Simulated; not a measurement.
Band offset of MgTe/CdTe (110) on MgTe by the potential line-up, from a (110) superlattice of 8 layers of MgTe and 8 of CdTe (both in the zinc blende type), in-plane lattice that of MgTe; the cell holds Mg8Te16Cd8 (MgTe held in this type, which need not be the stable form). Offsets are the edge of CdTe less that of MgTe.

Methods: PBE (plane waves to 420 eV, PAW); HSE06 (plane waves to 420 eV, PAW). Geometries and values that name no level are of the first. Spin–orbit coupling is left out; with elements this heavy it can move edges by tenths of an eV. Its k-point mesh 5×4×1, Fermi–Dirac width 0.01 eV. HSE06 ran on meshes of its own (4×3×4); its edges and gaps are taken over the mesh and over extra points off it, mostly where PBE has its edges.

```tsv
quantity (eV)	MgTe	CdTe
valence edge over the bulk's mean potential (HSE06)	-0.962	-0.483
conduction edge over the same (HSE06)	2.208	0.936
```

In the superlattice the mean electrostatic potential energy in CdTe lies +0.241 eV against that in MgTe (PBE).

**Question.** Work out the offsets and the type of alignment.

**Answer.** Valence: -0.483 − (-0.962) + (+0.241) = +0.720 eV. Conduction: 0.936 − (2.208) + (+0.241) = -1.031 eV. The junction is type I (straddling).
